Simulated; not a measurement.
# Effect of uniaxial strain ε_zz = −3.00 % on BeS

Base system: BeS in the zinc blende structure (space group F-43m, No. 216; a = 4.796 Å). Axes: x, y, z lie along the cube axes.

Now apply this change: the cell is compressed by 3.00 % along z with no lateral relaxation; the atoms relax in the strained cell.

Computed with Kohn–Sham DFT with the LDA functional, run with PAW and 420 eV plane waves, spin-orbit coupling left out. Γ-centred 12×12×12 mesh, Fermi–Dirac width 0.05 eV.

```json
[
 {"quantity": "volume per atom", "base": "13.79 Å³", "changed": "13.38 Å³", "shift": "-0.41 Å³"},
 {"quantity": "shortest interatomic distance", "base": "2.077 Å", "changed": "2.056 Å", "shift": "-0.021 Å"},
 {"quantity": "energy relative to the base (free energy F)", "base": "0 meV/atom", "changed": "+6.7 meV/atom", "shift": "+6.7 meV/atom"},
 {"quantity": "pressure (mean of the normal stresses, compression positive)", "base": "0.0 kbar", "changed": "32.8 kbar", "shift": "+32.8 kbar"},
 {"quantity": "band gap", "base": "2.82 eV", "changed": "2.48 eV", "shift": "-0.346 eV"},
 {"quantity": "gap character", "base": "–", "changed": "indirect, Γ → M", "shift": "–"},
 {"quantity": "electron mass", "base": "0.80 mₑ along k, 0.28 mₑ across (at X)", "changed": "0.78 mₑ along k, 0.28 mₑ across (at M)", "shift": "–"},
 {"quantity": "hole mass", "base": "–", "changed": "0.35 mₑ along z, 0.49 mₑ across (at Γ)", "shift": "–"},
 {"quantity": "valence-band top at Γ (three highest levels, from the VBM)", "base": "0.00, 0.00, 0.00 eV", "changed": "0.00, -0.16, -0.16 eV", "shift": "–"},
 {"quantity": "stress (xx, yy, zz, yz, xz, xy; compression positive)", "base": "–", "changed": "(2.31, 2.31, 5.22, 0.00, 0.00, 0.00) GPa", "shift": "–"}
]
```

Final structure:

```
BeS
1.0
    0.00000     2.39818     2.32623
    2.39818     0.00000     2.32623
    2.39818     2.39818     0.00000
Be S
1 1
Cartesian
  0.00000   0.00000   0.00000
  1.19909   1.19909   1.16312
```

Masses are band curvatures over ±0.01 Å⁻¹ around the edge. Along k means along the line from Γ to the band edge. Whether these cells are dynamically stable was not tested. Labels are those of the standard path for the cell's own space group.
